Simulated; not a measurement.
The reference is Li in the bcc (W type) structure (space group Im-3m, No. 229; a = 3.435 Å; relaxed with 0.1 eV smearing). Axes: x, y, z lie along the cube axes.

Method: PBE (PAW, no SOC).

One thing is altered: tensor shear ε_xy = +1.71 % (engineering shear γ = 0.0342); the atoms relax in the strained cell.

**Question.** Predict the stress tensor and what it implies for the stiffness.

**Answer.** Stress of the strained cell less that of the base (GPa, compression positive):
```
    0.0    -0.4     0.0
   -0.4     0.0     0.0
    0.0     0.0     0.0
```

Then −Δσ/γ with γ = 2ε = 0.0342 gives secant stiffness values (nonlinear terms included at this strain): C66 ≈ 11 GPa.

Whether these cells are dynamically stable was not tested.
